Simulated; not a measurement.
Worked example: self-consistent single point of Ni3Fe (Pm-3m, 4 atoms in the cell) in the unnamed code.

Level of theory: revPBE, PAW files made with PBE (plane waves; the unnamed code).

```
Ni3Fe
1.0
    3.49817     0.00000     0.00000
    0.00000     3.49817     0.00000
    0.00000     0.00000     3.49817
Fe Ni
1 3
Direct
  0.00000   0.00000   0.00000
  0.00000   0.50000   0.50000
  0.50000   0.00000   0.50000
  0.50000   0.50000   0.00000
```
Moments meant for the start (each program seeds them in its own way; μB, in the order of the atoms Fe Ni Ni Ni): 3.0 0.5 0.5 0.5.

Reference input (self-consistent single point, DFT, PBE, plane waves, PAW files): basis.ecutwfc = 30.9 Ry; kpoints.mp_grid.grid = 9 9 9; hamiltonian.xc = pbe; hamiltonian.pseudopotentials = {kind: paw} (the program's default PAW files); magnetization.spin_polarized = true; scf.occupations.method = gaussian; scf.occupations.width = 0.0037 Ry. This run's input differs from it in these lines:

Unnamed-code input:
```diff
@@ -16,3 +16,3 @@
 hamiltonian:
-  xc: pbe
+  xc: revpbe
   pseudopotentials: { paw: { folder: ./paw }, kind: paw }
```

Output (repeated stretches shortened):

```
SCF iter   1: F=—  HF=-22011.856052 eV  |F-HF|=—  |Δ(HF+E_count)|=         —  Δρ=1.12e-1 (↑3.39e-2 ↓1.12e-1)  dr2=2.77e0  dr2_m=1.70e0  M=5.374 μB ∫|m|=5.585 μB  β_m=0.30  ethr=3.10e-3  ⟨swp⟩=5.7  Hψ=10503  notcnv=0  defer=17
Mixer restart at iter 1: flushing history
all-band conjugate gradients solve this SCF's bands
preconditioner: auto → Kerker (q_TF=auto, 2.961 Å⁻¹)
   [... lines left out ...]
SCF iter  14: F=—  HF=-22014.073236 eV  |F-HF|=—  |Δ(HF+E_count)|=   8.64e-9  Δρ=1.84e-6 (↑7.11e-7 ↓1.84e-6)  dr2=1.66e-9  dr2_m=4.28e-10  M=4.722 μB ∫|m|=5.231 μB  β_m=0.97  ethr=2.76e-10  ⟨swp⟩=2.0  Hψ=4107  notcnv=0  defer=247
SCF iter  15: F=-22014.073236 eV  HF=-22014.073236 eV  |F-HF|=2.61e-9  |Δ(HF+E_count)|=  5.82e-10  Δρ=2.33e-6 (↑5.64e-7 ↓2.33e-6)  dr2=2.78e-9  dr2_m=3.50e-10  M=4.722 μB ∫|m|=5.231 μB  ethr=2.38e-12  ⟨swp⟩=7.0  Hψ=11214  notcnv=0
SCF 1 converged in 15 iterations: F = -22014.073236 eV  dr2 = 2.78e-9
Magnetization: 4.7219 μB (37.3609 up, 32.6391 down)
Absolute magnetization: 5.2369 μB (∫|ρ↑−ρ↓|, with the PAW one-centre terms)
Spin contamination: 0.1076 ħ² per cell (⟨S²⟩ above its minimum at these occupations)
Per-site moments (μB) at R_I (Å): [(2.875947675928762, 1.0203516381066295), (0.6682436418220495, 1.0203516381066295), (0.6682436418220482, 1.0203516381066295), (0.6682436418220493, 1.0203516381066295)]
Free energy (F): -22014.073236 eV
Internal energy: -22014.067438 eV  (E = F + TS)
E sigma→0 (E₀):  -22014.070337 eV
Entropy (-TS):   -0.005797 eV (-1.449 meV/atom)
Fermi energy:    19.097823 eV
--- Forces (eV/Å), atoms counted from 1 ---
  atom   1  Fe     0.00000000     0.00000000     0.00000000
   [... zero for the other atoms too ...]
--- Stress (GPa, compression-positive) ---
       12.630940       0.000000       0.000000
        0.000000      12.630940       0.000000
        0.000000       0.000000      12.630940
  P = ⅓ Tr σ = 12.6309 GPa (126.309 kbar)
  The stress holds the Pulay correction. Without it, at fixed plane waves, as pw.x and ABINIT print it: P = 12.4293 GPa
```

The run converged in 15 iterations. Against the reference run the pressure goes from 8.21 to 12.63 GPa and the size of the net moment moves little (1.16 to 1.18 μB/atom).

The starting cell has typed, rounded lattice constants, without a prior relaxation at this level. Its lattice was rescaled by a random factor within 2.5 % of one. The magnetic order is the one reached from the typed start; others were not searched systematically. With a pressure of about 13 GPa the cell is away from its equilibrium volume at this level. The unnamed code's pressure includes its estimate of the finite-basis (Pulay) stress.
